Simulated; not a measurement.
Consider TaC in the rock salt structure (space group Fm-3m, No. 225; a = 4.440 Å).

Structures relaxed with plane-wave PAW DFT at the PBEsol level (unnamed code 420 eV), scalar-relativistic without spin-orbit coupling.

Base:

Simulated powder pattern, Mo Kα, λ = 0.71073 Å (kinematic, ideal powder, no thermal factors, no anomalous dispersion; the 8 strongest lines at most, above 2 %, up to 2θ = 40°):

```json
[
 {"2θ (°)": "15.94", "I/Imax (%)": "100", "hkl": "(111)"},
 {"2θ (°)": "18.42", "I/Imax (%)": "65", "hkl": "(200)"},
 {"2θ (°)": "26.17", "I/Imax (%)": "49", "hkl": "(220)"},
 {"2θ (°)": "30.79", "I/Imax (%)": "51", "hkl": "(311)"},
 {"2θ (°)": "32.19", "I/Imax (%)": "18", "hkl": "(222)"},
 {"2θ (°)": "37.34", "I/Imax (%)": "8.2", "hkl": "(400)"}
]
```

Now apply this change: Be replaces 66.7 % of the C, ordered in a cell of 6 atoms (starting symmetry I4/mmm) and fully relaxed.

Starting cell:

```
CELL_PARAMETERS angstrom
      0.00000    -2.32933    -2.32933
      0.00000    -2.32933     2.32933
     -6.98798     2.32933     0.00000
ATOMIC_POSITIONS crystal
  Be 0.00000 0.00000 0.00000
  C  0.33333 0.33333 0.66667
  Be 0.66667 0.66667 0.33333
  Ta 0.83333 0.83333 0.66667
  Ta 0.16667 0.16667 0.33333
  Ta 0.50000 0.50000 0.00000
```

Question: How do the reflections move or split?

Answer: 
Simulated powder pattern, Mo Kα, λ = 0.71073 Å (kinematic, ideal powder, no thermal factors, no anomalous dispersion; the 8 strongest lines at most, above 2 %, up to 2θ = 40°):

```
2θ (°)  d (Å)  I/Imax (%)    hkl
------  -----  ----------  -----
15.26   2.676         100  (103)
17.59   2.324          43  (110)
17.75   2.303          19  (006)
24.98   1.643          17  (200)
25.09   1.636          29  (116)
29.40   1.400          35  (213)
29.60   1.391          13  (109)
30.81   1.338          16  (206)
```

The indices refer to each structure's own conventional cell; one index is shown for lines that coincide. The space group is now I4/mmm (No. 139).

Each cell is one ordered arrangement of few atoms, which overstates ordering effects compared with a random alloy. No phonon test of stability was made. The final runs are not spin-polarised. An odd electron count without spin: Ta3Be2C and TaC.
